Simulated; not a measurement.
Cell of (Si)7/(AlAs)7 zinc blende (110) superlattice on Si, relaxed at this level with a, b, angles of the cell held:

```xyz
28
Lattice="3.8690 0.0000 0.0000 0.0000 5.4673 0.0000 0.0000 0.0000 28.2080" Properties=species:S:1:pos:R:3 pbc="T T T"
Si     0.0000    -0.0434     0.0519
Si     1.9345     1.2942     0.0134
Si     1.9345     2.6305     1.9546
Si     0.0000     3.9883     1.9363
Si     0.0000    -0.0980     3.8706
Si     1.9345     1.2669     3.8818
Si     1.9345     2.6336     5.8099
Si     0.0000     3.9997     5.8099
Si     0.0000    -0.0980     7.7491
Si     1.9345     1.2669     7.7379
Si     1.9345     2.6305     9.6651
Si     0.0000     3.9883     9.6834
Si     0.0000    -0.0434    11.5678
Si     1.9345     1.2942    11.6063
Al     1.9345     2.7182    13.5953
As     0.0000     4.1977    13.6330
Al     0.0000     0.0745    15.7195
As     1.9345     1.5175    15.7423
Al     1.9345     2.8044    17.8293
As     0.0000     4.2464    17.8156
Al     0.0000     0.0690    19.9139
As     1.9345     1.5103    19.9139
Al     1.9345     2.8044    21.9985
As     0.0000     4.2464    22.0122
Al     0.0000     0.0745    24.1083
As     1.9345     1.5175    24.0855
Al     1.9345     2.7182    26.2324
As     0.0000     4.1977    26.1947
```

These are PBE (plane waves to 420 eV, PAW) values and carry that method's errors. Scalar-relativistic, without spin–orbit coupling. Its k-point mesh 6×5×1, Fermi–Dirac width 0.01 eV.

Q: Give the plane-averaged electrostatic potential energy of an electron along the normal (the smooth PAW potential), about its mean over the cell.

A: 
```json
[
 {"z (Å)": "0.000", "V (eV)": "-5.61"},
 {"z (Å)": "0.294", "V (eV)": "-4.26"},
 {"z (Å)": "0.588", "V (eV)": "-0.49"},
 {"z (Å)": "0.882", "V (eV)": "2.44"},
 {"z (Å)": "1.322", "V (eV)": "0.40"},
 {"z (Å)": "1.616", "V (eV)": "-3.56"},
 {"z (Å)": "1.910", "V (eV)": "-5.63"},
 {"z (Å)": "2.204", "V (eV)": "-4.31"},
 {"z (Å)": "2.498", "V (eV)": "-0.53"},
 {"z (Å)": "2.791", "V (eV)": "2.50"},
 {"z (Å)": "3.085", "V (eV)": "2.18"},
 {"z (Å)": "3.526", "V (eV)": "-3.30"},
 {"z (Å)": "3.820", "V (eV)": "-5.59"},
 {"z (Å)": "4.114", "V (eV)": "-4.52"},
 {"z (Å)": "4.408", "V (eV)": "-0.82"},
 {"z (Å)": "4.701", "V (eV)": "2.41"},
 {"z (Å)": "4.995", "V (eV)": "2.35"},
 {"z (Å)": "5.289", "V (eV)": "-0.97"},
 {"z (Å)": "5.730", "V (eV)": "-5.53"},
 {"z (Å)": "6.024", "V (eV)": "-4.73"},
 {"z (Å)": "6.317", "V (eV)": "-1.16"},
 {"z (Å)": "6.611", "V (eV)": "2.26"},
 {"z (Å)": "6.905", "V (eV)": "2.47"},
 {"z (Å)": "7.199", "V (eV)": "-0.63"},
 {"z (Å)": "7.640", "V (eV)": "-5.43"},
 {"z (Å)": "7.934", "V (eV)": "-4.92"},
 {"z (Å)": "8.227", "V (eV)": "-1.50"},
 {"z (Å)": "8.521", "V (eV)": "2.09"},
 {"z (Å)": "8.815", "V (eV)": "2.55"},
 {"z (Å)": "9.109", "V (eV)": "-0.34"},
 {"z (Å)": "9.403", "V (eV)": "-4.18"},
 {"z (Å)": "9.843", "V (eV)": "-5.07"},
 {"z (Å)": "10.137", "V (eV)": "-1.81"},
 {"z (Å)": "10.431", "V (eV)": "1.86"},
 {"z (Å)": "10.725", "V (eV)": "2.49"},
 {"z (Å)": "11.019", "V (eV)": "-0.30"},
 {"z (Å)": "11.313", "V (eV)": "-4.12"},
 {"z (Å)": "11.606", "V (eV)": "-5.63"},
 {"z (Å)": "12.047", "V (eV)": "-1.80"},
 {"z (Å)": "12.341", "V (eV)": "2.07"},
 {"z (Å)": "12.635", "V (eV)": "3.10"},
 {"z (Å)": "12.929", "V (eV)": "1.43"},
 {"z (Å)": "13.223", "V (eV)": "0.41"},
 {"z (Å)": "13.516", "V (eV)": "0.66"},
 {"z (Å)": "13.810", "V (eV)": "0.60"},
 {"z (Å)": "14.251", "V (eV)": "1.15"},
 {"z (Å)": "14.545", "V (eV)": "3.09"},
 {"z (Å)": "14.839", "V (eV)": "2.92"},
 {"z (Å)": "15.132", "V (eV)": "0.92"},
 {"z (Å)": "15.426", "V (eV)": "0.42"},
 {"z (Å)": "15.720", "V (eV)": "0.69"},
 {"z (Å)": "16.014", "V (eV)": "0.49"},
 {"z (Å)": "16.455", "V (eV)": "1.72"},
 {"z (Å)": "16.749", "V (eV)": "3.33"},
 {"z (Å)": "17.042", "V (eV)": "2.13"},
 {"z (Å)": "17.336", "V (eV)": "0.56"},
 {"z (Å)": "17.630", "V (eV)": "0.60"},
 {"z (Å)": "17.924", "V (eV)": "0.66"},
 {"z (Å)": "18.218", "V (eV)": "0.41"},
 {"z (Å)": "18.658", "V (eV)": "2.52"},
 {"z (Å)": "18.952", "V (eV)": "3.19"},
 {"z (Å)": "19.246", "V (eV)": "1.32"},
 {"z (Å)": "19.540", "V (eV)": "0.41"},
 {"z (Å)": "19.834", "V (eV)": "0.66"},
 {"z (Å)": "20.128", "V (eV)": "0.53"},
 {"z (Å)": "20.421", "V (eV)": "0.57"},
 {"z (Å)": "20.862", "V (eV)": "3.14"},
 {"z (Å)": "21.156", "V (eV)": "2.61"},
 {"z (Å)": "21.450", "V (eV)": "0.73"},
 {"z (Å)": "21.744", "V (eV)": "0.48"},
 {"z (Å)": "22.038", "V (eV)": "0.71"},
 {"z (Å)": "22.331", "V (eV)": "0.47"},
 {"z (Å)": "22.772", "V (eV)": "2.04"},
 {"z (Å)": "23.066", "V (eV)": "3.34"},
 {"z (Å)": "23.360", "V (eV)": "1.81"},
 {"z (Å)": "23.654", "V (eV)": "0.48"},
 {"z (Å)": "23.947", "V (eV)": "0.62"},
 {"z (Å)": "24.241", "V (eV)": "0.59"},
 {"z (Å)": "24.535", "V (eV)": "0.42"},
 {"z (Å)": "24.976", "V (eV)": "2.84"},
 {"z (Å)": "25.270", "V (eV)": "3.16"},
 {"z (Å)": "25.564", "V (eV)": "1.22"},
 {"z (Å)": "25.857", "V (eV)": "0.45"},
 {"z (Å)": "26.151", "V (eV)": "0.70"},
 {"z (Å)": "26.445", "V (eV)": "0.52"},
 {"z (Å)": "26.739", "V (eV)": "0.63"},
 {"z (Å)": "27.180", "V (eV)": "3.07"},
 {"z (Å)": "27.473", "V (eV)": "2.19"},
 {"z (Å)": "27.767", "V (eV)": "-1.61"},
 {"z (Å)": "28.061", "V (eV)": "-4.98"}
]
```
